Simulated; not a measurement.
The complex W vacancy + Ge on the W site in bcc W (on nearest-neighbour sites, 2.76 Å apart before relaxation) and its isolated parts, neutral cells.

These are PBE, PAW (plane waves to 420 eV) values and carry that method's errors. Details: 54-site cell; 4×4×4 shifted k-points; no spin–orbit coupling; not converged in cell size; the relaxation kept the symmetry of the starting site.

```json
[
 {"defect": "W vacancy", "charge": "0", "E_f, elements as references (eV)": "3.11"},
 {"defect": "Ge on the W site", "charge": "0", "E_f, elements as references (eV)": "0.98"}
]
```

Q: Is the neutral complex bound, and by how much?

A: The complex has E_f = 3.61 eV: 3.11 + 0.98 − (3.61) = 0.48 eV, bound.
